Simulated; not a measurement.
## ZnGeP2, response to strain

The parent structure is ZnGeP2 in the chalcopyrite structure (space group I-42d, No. 122).

```yaml
crystal:
  lattice:
    - [-2.71213, 2.71213, 5.35485]
    - [2.71213, -2.71213, 5.35485]
    - [2.71213, 2.71213, -5.35485]
  atoms:
    - { symbol: Zn, position: [0.00000, 0.00000, 0.00000] }
    - { symbol: Zn, position: [0.75000, 0.25000, 0.50000] }
    - { symbol: Ge, position: [0.50000, 0.50000, 0.00000] }
    - { symbol: Ge, position: [0.25000, 0.75000, 0.50000] }
    - { symbol: P, position: [0.87500, 0.87334, 0.49834] }
    - { symbol: P, position: [0.12666, 0.62500, 0.00166] }
    - { symbol: P, position: [0.37500, 0.37666, 0.50166] }
    - { symbol: P, position: [0.62334, 0.12500, 0.99834] }
```

Strains are applied to the cell and any free atomic positions relax.

Computed with DFT with PBEsol, PAW potentials and a 420 eV plane-wave cutoff, no SOC.

Computed cases, in order: the unstrained base; isotropic strain +0.75 %; isotropic strain +2.25 %; isotropic strain +3.00 %.

Question: Between which two neighbouring cases does the gap turn between direct and indirect?

Answer: Between isotropic strain +0.75 % (1.10 eV, indirect, Γ → M–S (33 % along)) and isotropic strain +2.25 % (0.93 eV, direct at Γ). The whole series: the unstrained base: 1.07 eV, indirect, Γ → M–S (33 % along); isotropic strain +0.75 %: 1.10 eV, indirect, Γ → M–S (33 % along); isotropic strain +2.25 %: 0.93 eV, direct at Γ; isotropic strain +3.00 %: 0.79 eV, direct at Γ.

No phonon test of stability was made.
